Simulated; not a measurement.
Take LaOF (space group P4/nmm, No. 129; a = 4.0401 Å, c = 5.7779 Å; a cell from a computed database, its experimental status unchecked) as the base.

Levels (PAW): PBEsol (420 eV, without spin-orbit coupling); r2SCAN (500 eV, no spin-orbit coupling); HSE06 (420 eV, without spin-orbit coupling).

One geometry, relaxed with PBEsol, under each level:

```csv
level,band gap,lowest conduction level above the VBM at special points,pressure
PBEsol,4.61 eV,A 4.62 eV; M 4.78 eV; X 4.91 eV; Γ 4.92 eV,0.00 GPa
r2SCAN,[?],[?],[?]
HSE06,6.43 eV,A 6.51 eV; M 6.43 eV; X 6.85 eV; Γ 6.65 eV,–
```

Problem. Give the withheld r2SCAN results.

Solution. 
- r2SCAN, band gap: 5.11 eV
- r2SCAN, lowest conduction level above the VBM at special points: A 5.12 eV; M 5.24 eV; X 5.46 eV; Γ 5.53 eV
- r2SCAN, pressure: 3.35 GPa

Single points use the geometry relaxed with PBEsol. Their cutoffs differ, which shifts pressures a little. The hybrid gap comes from the SCF mesh plus the semilocal run's edge points and a few special points and is an upper bound. Whether these cells are dynamically stable was not tested.
